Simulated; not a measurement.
Surface energy of faces of hcp Os in PBE and in RPBE, in the program (plane waves, PAW). Symmetric slabs relaxed with PBE from ideal cuts in 1x1 cells (the lowest computed cut and spin start of each face; real faces may reconstruct in larger cells); RPBE values are single points on them, with the bulk at the same level. No spin-orbit coupling, no U.

```json
[
 {"face": "(0001)", "PBE (J/m²)": "2.96", "RPBE (J/m²)": "2.74"},
 {"face": "(10-10)", "PBE (J/m²)": "3.43", "RPBE (J/m²)": "?"},
 {"face": "(10-11)", "PBE (J/m²)": "3.47", "RPBE (J/m²)": "3.25"},
 {"face": "(10-12)", "PBE (J/m²)": "3.62", "RPBE (J/m²)": "3.38"},
 {"face": "(11-20)", "PBE (J/m²)": "4.14", "RPBE (J/m²)": "3.91"},
 {"face": "(11-21)", "PBE (J/m²)": "3.98", "RPBE (J/m²)": "3.73"},
 {"face": "(11-22)", "PBE (J/m²)": "3.81", "RPBE (J/m²)": "3.57"},
 {"face": "(11-23)", "PBE (J/m²)": "3.93", "RPBE (J/m²)": "3.69"},
 {"face": "(20-21)", "PBE (J/m²)": "3.57", "RPBE (J/m²)": "3.34"}
]
```

Problem. Fit a straight line y = a·x + b by least squares to the 8 complete rows (x: PBE (J/m²); y: RPBE (J/m²)).

Solution. the means are x̄ = 3.6850 and ȳ = 3.4512; Σ(x − x̄)² = 0.95900 and Σ(x − x̄)(y − ȳ) = 0.94065, so a = 0.981 and b = ȳ − a·x̄ = -0.163. The largest residual is 0.012.

Problem. What does the line predict for the withheld row, (10-10), and what did the calculation give?

Solution. the line gives 3.20; the calculation gave 3.21, a miss of 0.01, of the size of the fitted rows' scatter and rounding.

The program is a first-principles code.
